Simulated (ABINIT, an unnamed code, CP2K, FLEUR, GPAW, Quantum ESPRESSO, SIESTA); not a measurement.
## One structure in several programs: Ru (P1, 4 atoms in the cell)

Self-consistent single point.

```
CELL_PARAMETERS angstrom
      2.68608     0.00000     0.00000
     -1.34304     2.32621     0.00000
      0.00000     0.00000     8.64248
ATOMIC_POSITIONS crystal
  Ru 0.98266 0.97961 0.00325
  Ru 0.98933 0.00860 0.49273
  Ru 0.36360 0.70050 0.24872
  Ru 0.66442 0.31129 0.75530
```

Shared settings, as the unnamed code writes them: kpoints.mp_grid.grid = 7 7 2; scf.occupations.method = fermi_dirac; scf.occupations.width = 0.05 eV. Potentials and cutoffs stand in the table.

```json
[
 {"code": "FLEUR", "model": "PBEsol, all-electron FLAPW (FLEUR), scalar-relativistic valence", "pressure (GPa)": "–", "largest force (eV/Å)": "0.921", "cutoff": "Kmax 3.6 1/bohr"},
 {"code": "GPAW", "model": "PBEsol, GPAW PAW datasets PBEsol (made by gpaw-setup)", "pressure (GPa)": "-2.79", "largest force (eV/Å)": "0.886", "cutoff": "600 eV"},
 {"code": "SIESTA", "model": "GGA PBEsol, numerical atomic orbitals DZP, PseudoDojo PBEsol standard norm-conserving potentials (rewritten from UPF to PSML)", "pressure (GPa)": "-1.03", "largest force (eV/Å)": "1.094", "cutoff": "grid 400 Ry"},
 {"code": "CP2K", "model": "PBEsol, GPW, DZVP-MOLOPT-SR-GTH basis, GTH-PBE potentials (GTH_POTENTIALS)", "pressure (GPa)": "-0.67", "largest force (eV/Å)": "0.949", "cutoff": "grid 500 Ry"},
 {"code": "Quantum ESPRESSO", "model": "PBEsol, GBRV 1.5 ultrasoft (PBESOL) pseudopotentials", "pressure (GPa)": "-2.44", "largest force (eV/Å)": "0.898", "cutoff": "40 Ry"},
 {"code": "unnamed code", "model": "PBEsol, PAW files made with PBE", "pressure (GPa)": "-2.20", "largest force (eV/Å)": "0.904", "cutoff": "420 eV"},
 {"code": "ABINIT", "model": "PBEsol, norm-conserving pseudopotentials (PseudoDojo nc-sr-04 PBEsol standard)", "pressure (GPa)": "-1.47", "largest force (eV/Å)": "0.914", "cutoff": "1143 eV"}
]
```

Size of the force on each atom (eV/Å): Sizes of forces hide their directions.

| code | Ru1 | Ru2 | Ru3 | Ru4 |
|---|---|---|---|---|
| FLEUR | 0.669 | 0.921 | 0.891 | 0.730 |
| GPAW | 0.645 | 0.886 | 0.860 | 0.713 |
| SIESTA | 0.702 | 1.094 | 0.883 | 0.838 |
| CP2K | 0.675 | 0.949 | 0.894 | 0.758 |
| Quantum ESPRESSO | 0.652 | 0.898 | 0.870 | 0.723 |
| unnamed code | 0.654 | 0.904 | 0.872 | 0.727 |
| ABINIT | 0.657 | 0.914 | 0.874 | 0.734 |

A dash marks a value that a program does not give, or that is left out as unsure.

On the unnamed code's run: spin polarisation is off.

The spread over the programs that give each value: pressure within 2.12 GPa; largest force within 0.208 eV/Å.

SIESTA and CP2K use small atom-centred bases, whose incompleteness enters pressures, forces and empty levels differently from a plane-wave cutoff. FLEUR treats all electrons, but the usual bases taken here (sphere radii, linearisation, local orbitals, empty states) were not tested for convergence, so the values are no reference for the others. The unnamed code's pressure is given at a fixed set of plane waves, as the other plane-wave codes print theirs; with its correction for the finite basis it is -1.94 GPa (the shift of 0.25 GPa shows how far the cutoff is from converged). In the pressure, SIESTA (by 1.29) and CP2K (by 1.64) lie more than 1 GPa from the median of the plane-wave programs. In the force vectors, SIESTA (by 0.200) lies more than 0.08 eV/Å from the median of the plane-wave programs.

The shared mesh is coarse (it stands for a supercell whose shortest vector is 17 Å), so the values are not converged in it.

The starting cell was generated: these elements placed on a structure prototype, without a prior relaxation; it need not be a known phase or ordering of this composition. Its atoms were displaced at random from the sites of space group no. 194.

Keys are those of the unnamed code.
